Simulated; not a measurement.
Cell and atoms of liquid or glassy (it is in mid-quench) Si$_{24}$Te$_{36}$: The frame is taken from the quench, at a set temperature of 942 K (mean kinetic temperature of the ramp that ends there 974 K), run with the CHGNet potential and a short-range wall. The volume is set by the preparation, not predicted. It is a model cell: composition and starting density were chosen by hand, and all elements were melted together. Levels lie close to the Fermi energy in this frame, and no moments were tried. The stretch lasted under a few ps.

```
Si2Te3
1.0
   12.32941     0.00000     0.00000
    0.00000    12.32941     0.00000
    0.00000     0.00000    12.32941
Si Te
24 36
Direct
  0.00209   0.88523   0.85506
  0.59100   0.00184   0.11238
  0.59582   0.72276   0.38957
  0.25635   0.24332   0.16997
  0.09589   0.31717   0.79420
  0.29658   0.83843   0.23324
  0.74743   0.52083   0.60095
  0.40884   0.29845   0.67439
  0.71042   0.81687   0.69528
  0.71093   0.42977   0.40057
  0.27255   0.29111   0.99650
  0.96301   0.53441   0.44062
  0.06094   0.37430   0.38195
  0.64176   0.55951   0.30251
  0.01320   0.86319   0.66177
  0.71264   0.71382   0.54352
  0.07389   0.43971   0.05284
  0.75797   0.01072   0.02975
  0.12365   0.74261   0.86286
  0.11426   0.74409   0.07703
  0.67709   0.26566   0.74422
  0.56550   0.34800   0.22634
  0.40716   0.36651   0.15730
  0.09545   0.31931   0.21556
  0.89235   0.80332   0.49888
  0.21349   0.15422   0.74428
  0.89976   0.51814   0.96383
  0.43145   0.21723   0.88112
  0.47926   0.15129   0.23895
  0.16336   0.95205   0.03368
  0.68672   0.85651   0.22300
  0.88161   0.26697   0.45588
  0.69098   0.02789   0.38108
  0.16018   0.66454   0.44187
  0.24696   0.31959   0.46539
  0.61861   0.01151   0.60841
  0.98285   0.05534   0.72363
  0.44496   0.58664   0.41713
  0.53439   0.52068   0.06813
  0.32553   0.76568   0.81281
  0.90960   0.98658   0.16747
  0.32570   0.47623   0.64159
  0.52543   0.24914   0.51874
  0.46173   0.88994   0.39525
  0.96001   0.67062   0.75188
  0.85586   0.56628   0.25328
  0.20411   0.05744   0.25757
  0.68920   0.31178   0.94266
  0.79227   0.29135   0.24261
  0.06531   0.78575   0.27774
  0.06975   0.23796   0.01380
  0.77232   0.05574   0.82038
  0.43173   0.92776   0.03407
  0.22788   0.48521   0.91284
  0.55280   0.49490   0.70724
  0.87836   0.34163   0.78931
  0.61491   0.76762   0.86810
  0.23140   0.86736   0.58553
  0.81652   0.80165   0.99405
  0.31352   0.67210   0.10615
```

The numbers are results of PBE, scalar-relativistic without spin-orbit coupling, PAW (unnamed code default set, large-core Te) (plane waves to 420 eV), not measurements. Sampling: one k-point at (1/4, 1/4, 1/4); Fermi-Dirac width 0.1 eV; no spin polarisation. One k-point is coarse where levels lie close to the Fermi energy, as here: forces can move by some tenths of an eV/Å on a denser mesh.

### Question
What static pressure (without the ions' kinetic part) does the frame have on this sampling and cutoff?

### Answer
1.36 GPa

### Question
What forces act on the atoms?

### Answer

```json
[
 {"atom": "Si1", "Fx": "-0.31", "Fy": "0.14", "Fz": "1.26"},
 {"atom": "Si2", "Fx": "-0.20", "Fy": "1.18", "Fz": "0.86"},
 {"atom": "Si3", "Fx": "-0.49", "Fy": "0.34", "Fz": "0.19"},
 {"atom": "Si4", "Fx": "1.29", "Fy": "-0.75", "Fz": "1.97"},
 {"atom": "Si5", "Fx": "0.36", "Fy": "0.21", "Fz": "0.31"},
 {"atom": "Si6", "Fx": "0.36", "Fy": "0.65", "Fz": "0.12"},
 {"atom": "Si7", "Fx": "-0.44", "Fy": "0.11", "Fz": "-0.89"},
 {"atom": "Si8", "Fx": "0.06", "Fy": "-0.81", "Fz": "0.84"},
 {"atom": "Si9", "Fx": "-0.17", "Fy": "1.36", "Fz": "0.03"},
 {"atom": "Si10", "Fx": "0.66", "Fy": "-1.64", "Fz": "1.80"},
 {"atom": "Si11", "Fx": "1.07", "Fy": "0.63", "Fz": "-1.25"},
 {"atom": "Si12", "Fx": "-0.07", "Fy": "0.16", "Fz": "0.06"},
 {"atom": "Si13", "Fx": "-0.41", "Fy": "0.25", "Fz": "2.13"},
 {"atom": "Si14", "Fx": "-1.61", "Fy": "1.09", "Fz": "-1.84"},
 {"atom": "Si15", "Fx": "0.98", "Fy": "-1.28", "Fz": "-0.86"},
 {"atom": "Si16", "Fx": "-0.15", "Fy": "-1.32", "Fz": "0.05"},
 {"atom": "Si17", "Fx": "-0.34", "Fy": "0.59", "Fz": "0.79"},
 {"atom": "Si18", "Fx": "0.78", "Fy": "-0.23", "Fz": "-0.81"},
 {"atom": "Si19", "Fx": "0.88", "Fy": "-0.33", "Fz": "0.66"},
 {"atom": "Si20", "Fx": "0.53", "Fy": "0.00", "Fz": "-1.29"},
 {"atom": "Si21", "Fx": "-0.19", "Fy": "-0.22", "Fz": "-0.69"},
 {"atom": "Si22", "Fx": "2.53", "Fy": "0.06", "Fz": "1.33"},
 {"atom": "Si23", "Fx": "-1.93", "Fy": "0.81", "Fz": "-0.95"},
 {"atom": "Si24", "Fx": "-0.40", "Fy": "0.73", "Fz": "-1.30"},
 {"atom": "Te25", "Fx": "0.15", "Fy": "0.46", "Fz": "-0.77"},
 {"atom": "Te26", "Fx": "0.50", "Fy": "-0.07", "Fz": "-0.59"},
 {"atom": "Te27", "Fx": "0.28", "Fy": "0.17", "Fz": "0.62"},
 {"atom": "Te28", "Fx": "0.38", "Fy": "0.02", "Fz": "0.03"},
 {"atom": "Te29", "Fx": "0.61", "Fy": "-0.38", "Fz": "-0.32"},
 {"atom": "Te30", "Fx": "-0.57", "Fy": "-0.10", "Fz": "-0.13"},
 {"atom": "Te31", "Fx": "0.51", "Fy": "-0.97", "Fz": "0.15"},
 {"atom": "Te32", "Fx": "0.94", "Fy": "-0.04", "Fz": "0.09"},
 {"atom": "Te33", "Fx": "0.12", "Fy": "0.46", "Fz": "0.82"},
 {"atom": "Te34", "Fx": "0.01", "Fy": "-0.32", "Fz": "0.07"},
 {"atom": "Te35", "Fx": "-0.64", "Fy": "0.08", "Fz": "-0.56"},
 {"atom": "Te36", "Fx": "0.44", "Fy": "-0.72", "Fz": "0.30"},
 {"atom": "Te37", "Fx": "0.55", "Fy": "1.73", "Fz": "-0.37"},
 {"atom": "Te38", "Fx": "0.09", "Fy": "-0.27", "Fz": "-0.24"},
 {"atom": "Te39", "Fx": "0.49", "Fy": "-0.03", "Fz": "0.30"},
 {"atom": "Te40", "Fx": "-0.75", "Fy": "0.14", "Fz": "-0.36"},
 {"atom": "Te41", "Fx": "0.36", "Fy": "0.56", "Fz": "0.20"},
 {"atom": "Te42", "Fx": "-0.93", "Fy": "0.72", "Fz": "-0.21"},
 {"atom": "Te43", "Fx": "0.31", "Fy": "-0.01", "Fz": "-0.71"},
 {"atom": "Te44", "Fx": "-0.43", "Fy": "0.00", "Fz": "-0.39"},
 {"atom": "Te45", "Fx": "-0.23", "Fy": "-0.69", "Fz": "-0.19"},
 {"atom": "Te46", "Fx": "0.64", "Fy": "0.31", "Fz": "0.35"},
 {"atom": "Te47", "Fx": "-0.34", "Fy": "-0.08", "Fz": "0.19"},
 {"atom": "Te48", "Fx": "-0.43", "Fy": "0.36", "Fz": "0.99"},
 {"atom": "Te49", "Fx": "-0.46", "Fy": "-0.36", "Fz": "-0.07"},
 {"atom": "Te50", "Fx": "-0.22", "Fy": "0.19", "Fz": "0.26"},
 {"atom": "Te51", "Fx": "-1.63", "Fy": "-1.21", "Fz": "-1.86"},
 {"atom": "Te52", "Fx": "-1.28", "Fy": "0.12", "Fz": "0.23"},
 {"atom": "Te53", "Fx": "-1.08", "Fy": "-0.56", "Fz": "-0.42"},
 {"atom": "Te54", "Fx": "-0.02", "Fy": "-0.22", "Fz": "-0.06"},
 {"atom": "Te55", "Fx": "1.10", "Fy": "-0.01", "Fz": "0.37"},
 {"atom": "Te56", "Fx": "0.13", "Fy": "-0.27", "Fz": "-0.57"},
 {"atom": "Te57", "Fx": "-0.23", "Fy": "-0.42", "Fz": "0.03"},
 {"atom": "Te58", "Fx": "-0.71", "Fy": "-0.36", "Fz": "0.40"},
 {"atom": "Te59", "Fx": "-0.24", "Fy": "0.62", "Fz": "-0.03"},
 {"atom": "Te60", "Fx": "-0.21", "Fy": "-0.60", "Fz": "-0.04"}
]
```
(forces in eV/Å)
